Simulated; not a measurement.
Response to strain in Ti

Consider Ti in the hcp (Mg type) structure (space group P6_3/mmc, No. 194; relaxed with 0.1 eV smearing).

```xyz
2
Lattice="2.9016 0.0000 0.0000 -1.4508 2.5129 0.0000 0.0000 0.0000 4.5930" Properties=species:S:1:pos:R:3 pbc="T T T"
Ti     1.4508     0.8376     3.4447
Ti     0.0000     1.6753     1.1482
```

Cartesian axes are those of the cell as printed.

Strains are applied to the cell and any free atomic positions relax.

Calculations: PBEsol (plane waves to 420 eV, PAW, no spin-orbit coupling).

Candidates:
(a) uniaxial strain ε_xx = +1.00 %
(b) uniaxial strain ε_xx = −1.50 %
(c) uniaxial strain ε_xx = +2.00 %

Notes on the quantities. energy relative to the base: free energy F.

Order them by energy relative to the base, highest first.

(c) uniaxial strain ε_xx = +2.00 % (+3.4 meV/atom), (b) uniaxial strain ε_xx = −1.50 % (+2.0 meV/atom), (a) uniaxial strain ε_xx = +1.00 % (+0.9 meV/atom)

Whether these cells are dynamically stable was not tested. All final runs are without spin polarisation.

The program is a first-principles code.
